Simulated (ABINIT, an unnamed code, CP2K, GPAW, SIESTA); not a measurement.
# Code comparison for C (Fd-3m, 2 atoms in the cell)

Band-structure calculation.

```
C
1.0
    0.00000     1.75545     1.75545
    1.75545     0.00000     1.75545
    1.75545     1.75545     0.00000
C
2
Cartesian
  1.75545   1.75545   1.75545
  2.63318   2.63318   2.63318
```

Shared settings, as the unnamed code writes them: kpoints.mp_grid.grid = 13 13 13; scf.occupations.method = fermi_dirac; scf.occupations.width = 0.05 eV. Potentials and cutoffs stand in the table.

```json
[
 {"code": "SIESTA", "model": "GGA PBE, numerical atomic orbitals DZP, PseudoDojo PBE standard norm-conserving potentials (rewritten from UPF to PSML)", "gap along the path (eV)": "4.37", "smallest direct gap (eV)": "5.80", "cutoff": "grid 400 Ry"},
 {"code": "unnamed code", "model": "PBE, default PAW files", "gap along the path (eV)": "4.24", "smallest direct gap (eV)": "5.73", "cutoff": "default"},
 {"code": "CP2K", "model": "PBE, GPW, DZVP-MOLOPT-SR-GTH basis, GTH-PBE potentials (GTH_POTENTIALS)", "gap along the path (eV)": "4.38", "smallest direct gap (eV)": "5.74", "cutoff": "grid 400 Ry"},
 {"code": "ABINIT", "model": "PBE, norm-conserving pseudopotentials (PseudoDojo nc-sr-05 PBE standard)", "gap along the path (eV)": "4.30", "smallest direct gap (eV)": "5.76", "cutoff": "82 Ry"},
 {"code": "GPAW", "model": "PBE, GPAW PAW datasets PBE (gpaw-data 1.0.1)", "gap along the path (eV)": "4.27", "smallest direct gap (eV)": "5.73", "cutoff": "950 eV"}
]
```

The spread over the programs that give each value: gap along the path within 0.14 eV; smallest direct gap within 0.07 eV. The band paths are coarse and their points differ between programs (GPAW: 40 points in all), so they can miss the conduction-band minimum between Γ and X. Differences of a few hundredths of an eV in the gap along the path may come from this sampling alone: on its k-mesh, GPAW finds a gap of 4.25 eV.

SIESTA and CP2K use small atom-centred bases, whose incompleteness enters pressures, forces and empty levels differently from a plane-wave cutoff.

The starting cell comes from a database of computed structures (which also holds hypothetical and non-ambient phases and stackings), without a prior relaxation at this level. Its lattice was rescaled by a random factor within 2.5 % of one.

Left out of this page: Quantum ESPRESSO, Elk and FLEUR (not drawn, or without a comparable value).

Keys are those of the unnamed code.
